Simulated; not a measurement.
A computed series for Ga2O3: response to strain

The parent structure is Ga$_{2}$O$_{3}$ (space group C2/m, No. 12).

```yaml
crystal:
  lattice:
    - [6.22799, -1.54164, 0.00000]
    - [6.22799, 1.54164, 0.00000]
    - [-1.39171, 0.00000, 5.71014]
  atoms:
    - { symbol: Ga, position: [0.08990, 0.08990, 0.79472] }
    - { symbol: Ga, position: [0.91010, 0.91010, 0.20528] }
    - { symbol: Ga, position: [0.65849, 0.65849, 0.31418] }
    - { symbol: Ga, position: [0.34151, 0.34151, 0.68582] }
    - { symbol: O, position: [0.16348, 0.16348, 0.10915] }
    - { symbol: O, position: [0.83652, 0.83652, 0.89085] }
    - { symbol: O, position: [0.17370, 0.17370, 0.56434] }
    - { symbol: O, position: [0.82630, 0.82630, 0.43566] }
    - { symbol: O, position: [0.49601, 0.49601, 0.25670] }
    - { symbol: O, position: [0.50399, 0.50399, 0.74330] }
```

Cartesian axes are those of the cell as printed.

Strains are applied to the cell and any free atomic positions relax.

The values are results of PBE (plane waves to 420 eV, PAW, no spin-orbit coupling), earlier PAW set, not measurements.

```tsv
variant	largest internal atomic displacement	band gap	smallest direct gap
base	–	2.01 eV	2.04 eV
isotropic strain +4.69 %	___	1.03 eV	–
uniaxial strain ε_xx = +1.29 %	___	1.92 eV	1.93 eV
tensor shear ε_yz = +0.80 %	–	2.01 eV	2.04 eV
tensor shear ε_xy = −0.99 %	0.016 Å	2.01 eV	2.03 eV
tensor shear ε_xy = −0.87 %	0.014 Å	2.01 eV	2.03 eV
```

Task: Complete the table.

Result: 
- isotropic strain +4.69 %, largest internal atomic displacement: 0.161 Å
- uniaxial strain ε_xx = +1.29 %, largest internal atomic displacement: 0.021 Å

Stability against distortions was not tested.

The program is a code for electronic structure.
